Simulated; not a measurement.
Formation energy of the localised charge states of Ni on the Ga site + N vacancy in wurtzite GaN (start: the Ga site; N 1.97 Å away; 96-site cell, 2×2×2 shifted sampling) against the Fermi level, Ga-rich (Δμ(Ga) = 0.00 eV, Δμ(N) = -0.88 eV, Δμ(Ni) = -1.01 eV, bounded by Ga3Ni2 (P-3m1); only phases computed here count, gases as isolated molecules at 0 K). Computed with PBE, PAW (plane waves to 420 eV).

Charges with a result: +2, +1, 0, −1. Others weren't obtained, and one of them could lie lower, also by skipping a charge.

Set-up: 96-site cell; 2×2×2 shifted k-points; host gap 1.71 eV; charged states image-corrected; no Hubbard U; energies good to tenths of an eV; flagged in the runs: a host whose relaxation on this sampling wasn't shown to rest, a strain field that reaches the edge of the cell.

```json
[
 {"E_F − E_VBM (eV)": "0.00", "q = +2": "3.86", "q = +1": "4.20", "q = 0": "4.75", "q = −1": "6.22"},
 {"E_F − E_VBM (eV)": "0.21", "q = +2": "4.29", "q = +1": "4.41", "q = 0": "4.75", "q = −1": "6.01"},
 {"E_F − E_VBM (eV)": "0.43", "q = +2": "4.72", "q = +1": "4.63", "q = 0": "4.75", "q = −1": "5.79"},
 {"E_F − E_VBM (eV)": "0.64", "q = +2": "5.15", "q = +1": "4.84", "q = 0": "4.75", "q = −1": "5.58"},
 {"E_F − E_VBM (eV)": "0.86", "q = +2": "5.57", "q = +1": "5.05", "q = 0": "4.75", "q = −1": "5.36"},
 {"E_F − E_VBM (eV)": "1.07", "q = +2": "6.00", "q = +1": "5.27", "q = 0": "4.75", "q = −1": "5.15"},
 {"E_F − E_VBM (eV)": "1.28", "q = +2": "6.43", "q = +1": "5.48", "q = 0": "4.75", "q = −1": "4.94"},
 {"E_F − E_VBM (eV)": "1.50", "q = +2": "6.86", "q = +1": "5.70", "q = 0": "4.75", "q = −1": "4.72"},
 {"E_F − E_VBM (eV)": "1.71", "q = +2": "7.28", "q = +1": "5.91", "q = 0": "4.75", "q = −1": "4.51"}
]
```

Crossings of the lowest lines: (+2/+1) at 0.34 eV; (+1/0) at 0.55 eV; (0/−1) at 1.47 eV.
